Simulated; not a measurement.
Take Te (space group P3_121, No. 152; a = 4.521 Å, c = 5.955 Å; made of chains) as the base. Axes: x lies along a and z along c of the hexagonal cell.

All numbers come from PBE, PAW, 420 eV (spin-orbit coupling left out), earlier PAW set.

For the base:

The pressure is 0.00 GPa. The shortest interatomic distance is 2.889 Å.

Perturbation: uniaxial strain ε_xx = −5.39 %, all other strain components held at zero; the atoms relax in the strained cell.

Question: How does this affect the pressure, largest internal atomic displacement, energy relative to the base and shortest interatomic distance?

Answer: The pressure (mean of the normal stresses, compression positive) goes from zero to 1.43 GPa; the largest internal atomic displacement is 0.079 Å; the energy goes up by 12 meV/atom; the shortest interatomic distance is nearly the same (2.889 Å against 2.890 Å).

Stability against distortions was not tested. No dispersion term is included, though the crystal is made of layers, chains or molecules, so its spacings can come out too wide.
